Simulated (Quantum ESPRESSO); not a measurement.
Worked example: self-consistent single point of Zr2Au (I4mm, 3 atoms in the cell) in Quantum ESPRESSO

Method of the run: PBEsol, GBRV 1.5 ultrasoft (PBESOL) pseudopotentials (plane waves; Quantum ESPRESSO 7.5).

The input file:

```fortran
&control
    calculation = 'scf',
    prefix = 'pwscf',
    outdir = './out',
    pseudo_dir = './',
    tprnfor = .true.,
    tstress = .true.,
/
&system
    ibrav = 0,
    celldm(1) = 11.89462041,
    nat = 3,
    ntyp = 2,
    ecutwfc = 40,
    ecutrho = 320,
    occupations = 'smearing',
    smearing = 'fermi-dirac',
    degauss = 0.0073499,
/
&electrons
    conv_thr = 1.0d-9,
/
ATOMIC_SPECIES
Zr    91.2240  zr_pbesol_v1.uspp.F.UPF
Au   196.9666  au_pbesol_v1.uspp.F.UPF
CELL_PARAMETERS alat
  -0.26295453     0.26295453     0.92828327
   0.26295453    -0.26295453     0.92828327
   0.26295453     0.26295453    -0.92828327
ATOMIC_POSITIONS angstrom
Zr    0.00000000    0.00000000    7.75919352
Zr    0.00000000    0.00000000    3.97671245
Au    0.00000000    0.00000000    0.00000000
K_POINTS automatic
6 6 6  0 0 0
```

The program printed (abridged):

```
     Message from routine setup:
     using ibrav=0 with symmetry is DISCOURAGED, use correct ibrav instead
     G-vector sticks info
     --------------------
     sticks:   dense  smooth     PW     G-vecs:    dense   smooth      PW
     Sum        2487    1233    465                41767    14717    3427

     bravais-lattice index     =            0
     lattice parameter (alat)  =      11.8946  a.u.
     unit-cell volume          =     432.0695 (a.u.)^3
     number of atoms/cell      =            3
     number of atomic types    =            2
     number of electrons       =        35.00
     number of Kohn-Sham states=           22
     kinetic-energy cutoff     =      40.0000  Ry
     charge density cutoff     =     320.0000  Ry
     scf convergence threshold =      1.0E-09
     mixing beta               =       0.7000
     number of iterations used =            8  plain     mixing
     Exchange-correlation= SLA  PW   PSX  PSC
                           (   1   4  10   8   0   0   0)

     crystal axes: (cart. coord. in units of alat)
               a(1) = (  -0.262955   0.262955   0.928283 )
               a(2) = (   0.262955  -0.262955   0.928283 )
               a(3) = (   0.262955   0.262955  -0.928283 )

     reciprocal axes: (cart. coord. in units 2 pi/alat)
               b(1) = (  0.000000  1.901469  0.538629 )
               b(2) = (  1.901469  0.000000  0.538629 )
               b(3) = (  1.901469  1.901469  0.000000 )

     ./zr_pbesol_v1.uspp.F.UPF
     Pseudo is Ultrasoft + core correction, Zval = 12.0
     Using radial grid of  887 points,  6 beta functions with:
     Q(r) pseudized with  6 coefficients,  rinner =    1.200   1.200   1.200
                                                       1.200   1.200

     ./au_pbesol_v1.uspp.F.UPF
     Pseudo is Ultrasoft + core correction, Zval = 11.0
     Using radial grid of  985 points,  7 beta functions with:
     Q(r) pseudized with  6 coefficients,  rinner =    1.900   1.900   1.900
                                                       1.900   1.900   1.900
                                                       1.900

     atomic species   valence    mass     pseudopotential
     Zr               12.00    91.22400     Zr( 1.00)
     Au               11.00   196.96660     Au( 1.00)

      8 Sym. Ops. (no inversion) found

   Cartesian axes

     site n.     atom                  positions (alat units)
         1        Zr     tau(   1) = (   0.0000000   0.0000000   1.2327212  )
         2        Zr     tau(   2) = (   0.0000000   0.0000000   0.6317896  )
         3        Au     tau(   3) = (   0.0000000   0.0000000   0.0000000  )

     number of k points=    30  Fermi-Dirac smearing, width (Ry)=  0.0073
                       cart. coord. in units 2pi/alat
        k(    1) = (   0.0000000   0.0000000   0.0000000), wk =   0.0092593
        k(    2) = (   0.3169116   0.3169116   0.0000000), wk =   0.0370370
        k(    3) = (   0.6338231   0.6338231   0.0000000), wk =   0.0370370
   [... 27 lines left out ...]

     Dense  grid:    41767 G-vectors     FFT dimensions: (  72,  72,  72)

     Smooth grid:    14717 G-vectors     FFT dimensions: (  48,  48,  48)

     Initial potential from superposition of free atoms

     starting charge      34.9959, renormalised to      35.0000

     negative rho (up, down):  1.214E-01 0.000E+00

     Self-consistent Calculation

     iteration #  1     ecut=    40.00 Ry     beta= 0.70
     Davidson diagonalization with overlap
     ethr =  1.00E-02,  avg # of iterations =  2.0

     negative rho (up, down):  1.225E-01 0.000E+00

     total energy              =    -312.24256163 Ry
     estimated scf accuracy    <       1.22689476 Ry

     iteration #  2     ecut=    40.00 Ry     beta= 0.70
     Davidson diagonalization with overlap
     ethr =  3.51E-03,  avg # of iterations =  3.7

     negative rho (up, down):  1.230E-01 0.000E+00

     total energy              =    -312.10266475 Ry
     estimated scf accuracy    <       7.63777644 Ry

     iteration #  3     ecut=    40.00 Ry     beta= 0.70
     Davidson diagonalization with overlap
     ethr =  3.51E-03,  avg # of iterations =  3.2

     negative rho (up, down):  1.237E-01 0.000E+00

     total energy              =    -313.08198299 Ry
     estimated scf accuracy    <       0.18915608 Ry

   [... 7 blocks of this kind left out ...]

     iteration # 11     ecut=    40.00 Ry     beta= 0.70
     Davidson diagonalization with overlap
     ethr =  1.66E-10,  avg # of iterations =  4.5

     negative rho (up, down):  1.247E-01 0.000E+00

     total energy              =    -313.10646341 Ry
     estimated scf accuracy    <       0.00000009 Ry

     iteration # 12     ecut=    40.00 Ry     beta= 0.70
     Davidson diagonalization with overlap
     ethr =  1.66E-10,  avg # of iterations =  2.0

     negative rho (up, down):  1.247E-01 0.000E+00

     End of self-consistent calculation

          k = 0.0000 0.0000 0.0000 (  1827 PWs)   bands (ev):

   -34.5257 -34.3960 -12.8027 -12.4471 -12.4471 -12.2700 -12.1959 -12.1959
     6.8985   8.6951   9.0017   9.9337   9.9337  10.3172  11.3041  12.5635
    13.7419  15.1127  16.0460  16.0460  16.9976  17.0172

          k = 0.3169 0.3169 0.0000 (  1843 PWs)   bands (ev):

   -34.4941 -34.3957 -12.7741 -12.5520 -12.5508 -12.3210 -12.2644 -12.2124
     7.8361   9.0690   9.3570   9.6392   9.6729   9.9389  12.2959  13.1833
    13.2403  15.1604  15.1774  15.8546  15.8754  16.3547

   [... 28 blocks of this kind left out ...]

     the Fermi energy is    14.4365 ev

!    total energy              =    -313.10646342 Ry
     estimated scf accuracy    <          5.1E-10 Ry
     smearing contrib. (-TS)   =      -0.00432027 Ry
     internal energy E=F+TS    =    -313.10214315 Ry

     The total energy is F=E-TS. E is the sum of the following terms:
     one-electron contribution =     -26.34869038 Ry
     hartree contribution      =      35.54757839 Ry
     xc contribution           =     -97.16223281 Ry
     ewald contribution        =    -225.13879835 Ry

     convergence has been achieved in  12 iterations

     negative rho (up, down):  1.247E-01 0.000E+00

     Forces acting on atoms (cartesian axes, Ry/au):

     atom    1 type  1   force =     0.00000000    0.00000000   -0.01454816
     atom    2 type  1   force =     0.00000000    0.00000000    0.01256565
     atom    3 type  2   force =     0.00000000    0.00000000    0.00198251

     Total force =     0.019325     Total SCF correction =     0.000086

     negative rho (up, down):  1.247E-01 0.000E+00
          total   stress  (Ry/bohr**3)                   (kbar)     P=      -50.11
  -0.00034967   0.00000000   0.00000000          -51.44        0.00        0.00
   0.00000000  -0.00034967   0.00000000            0.00      -51.44        0.00
   0.00000000  -0.00000000  -0.00032267            0.00       -0.00      -47.47

   JOB DONE.
```

The run converged in 12 iterations.

The starting cell comes from a database of computed structures (which also holds hypothetical and non-ambient phases and stackings), without a prior relaxation at this level. Its lattice was rescaled by up to half a per cent. One atom was moved a little off its site on purpose. With a pressure of about -5 GPa the cell is away from its equilibrium volume at this level.

Cost on one core of a shared machine: roughly 80 s.
